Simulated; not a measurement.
**A computed series for NbAs: element substitutions**

Start from NbAs (space group I4_1md, No. 109).

```cif
data_As2Nb2
_chemical_formula_sum 'Nb2 As2'
_space_group_name_H-M_alt 'P 1'
_space_group_IT_number 1
_cell_length_a 6.28600
_cell_length_b 6.28600
_cell_length_c 6.28600
_cell_angle_alpha 148.246
_cell_angle_beta 148.246
_cell_angle_gamma 45.522
loop_
_space_group_symop_operation_xyz
  'x, y, z'
loop_
_atom_site_label
_atom_site_type_symbol
_atom_site_fract_x
_atom_site_fract_y
_atom_site_fract_z
_atom_site_occupancy
Nb1 Nb 0.99874 0.99874 0.00000 1
Nb2 Nb 0.74874 0.24874 0.50000 1
As1 As 0.41726 0.41726 0.00000 1
As2 As 0.16726 0.66726 0.50000 1
```

Each row replaces one element on all its sites; cell and atoms are relaxed.

Levels (PAW): PBEsol (420 eV, without spin-orbit coupling); r2SCAN (500 eV, scalar-relativistic without spin-orbit coupling).

Pressures by level, all at the geometries relaxed with PBEsol:

```
case      PBEsol   r2SCAN
-------  -------  -------
base     0.0 GPa  4.5 GPa
As → Co  0.0 GPa  3.8 GPa
As → Te  0.0 GPa  4.3 GPa
```

Single points use the geometry relaxed with PBEsol. Their cutoffs differ, which shifts pressures a little. Whether these cells are dynamically stable was not tested. As relaxed here, NbCo and NbTe are hypothetical phases, not in the database extracts checked. Starting moments died away, wholly or in part, for As → Co; another magnetic solution may exist. All final runs are without spin polarisation. NbCo (to I4_1/amd) changed shape or symmetry markedly on relaxing and may have left the parent's structure type. NbTe has a high density of states at the Fermi level and may be magnetic at this level.
